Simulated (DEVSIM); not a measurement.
Structure: Pd/Ta2O5/p-Si capacitor, at 300 K.

```
layer (left to right)  material  thickness (nm)  Na (cm⁻³)
---------------------  --------  --------------  ---------
1                         Ta2O5            3.60          -
2                            Si            1600     1.3e17
```

Metal gate on the left, work function 5.2 eV. Fixed charge at the semiconductor interface -4.8e10 cm⁻² (in units of +e); no interface traps.

The device is made up for the run: typed textbook-type constants, with dimensions and the other settings drawn at random. Values at 300 K.

| parameter | Ta2O5 | Si |
|---|---|---|
| gap (eV) | 4.4 | 1.124 |
| affinity (eV) | 3.3 | 4.05 |
| permittivity | 24 | 11.7 |
| Nc (cm⁻³) | - | 2.86e19 |
| Nv (cm⁻³) | - | 3.1e19 |

DEVSIM, 1D Poisson equation in equilibrium, Boltzmann statistics, complete ionisation; no quantum confinement or tunnelling. Metal contacts follow the ideal Schottky-Mott rule: no Fermi-level pinning, no interface dipoles.

The fixed charge was swept, all else fixed.

| fixed charge (cm^-2) | flat-band voltage (V) | threshold voltage (band bending 2φF) (V) |
|---|---|---|
| -1.29e13 | 0.52 | 1.40 |
| -6.5e12 | 0.34 | 1.22 |
| -4.8e10 | 0.17 | 1.04 |
| 6.4e12 | -0.01 | 0.87 |
| 1.29e13 | -0.18 | 0.69 |

From the first row to the last the flat-band voltage goes from 0.52 to -0.18. From the first row to the last the threshold voltage (band bending 2φF) goes from 1.40 to 0.69.
